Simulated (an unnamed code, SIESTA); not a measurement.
One structure in several programs: BaHfO3 (Pm-3m, 5 atoms in the cell)

Self-consistent single point.

```
CELL_PARAMETERS angstrom
      4.17000     0.00000     0.00000
      0.00000     4.17000     0.00000
      0.00000     0.00000     4.17000
ATOMIC_POSITIONS crystal
  Ba 0.00000 0.00000 0.00000
  Hf 0.50000 0.50000 0.50000
  O  0.50000 0.00000 0.50000
  O  0.00000 0.50000 0.50000
  O  0.50000 0.50000 0.00000
```

Shared settings, as the unnamed code writes them: kpoints.mp_grid.grid = 8 8 8; magnetization.spin_orbit = true; scf.occupations.method = fermi_dirac; scf.occupations.width = 0.01 eV. Potentials and cutoffs stand in the table.

```csv
code,model,pressure without Pulay correction (GPa),gap on the mesh (eV),cutoff
unnamed code,"PBE with spin-orbit coupling, default PAW files",3.56,3.588,420 eV
SIESTA,"GGA PBE with spin-orbit coupling, numerical atomic orbitals DZP, PseudoDojo PBE fully relativistic norm-conserving potentials (rewritten from UPF to PSML)",–,3.506,grid 350 Ry
```

A dash marks a value that a program does not give, or that is left out as unsure.

Gaps are read on the mesh. With the Pulay correction for its finite plane-wave basis, the unnamed code's pressure is 4.10 GPa.

The spread over the programs that give each value: gap on the mesh within 0.082 eV.

SIESTA uses small atom-centred bases, whose incompleteness enters pressures, forces and empty levels differently from a plane-wave cutoff.

The starting cell has typed, rounded lattice constants, without a prior relaxation at this level.

Keys are those of the unnamed code.
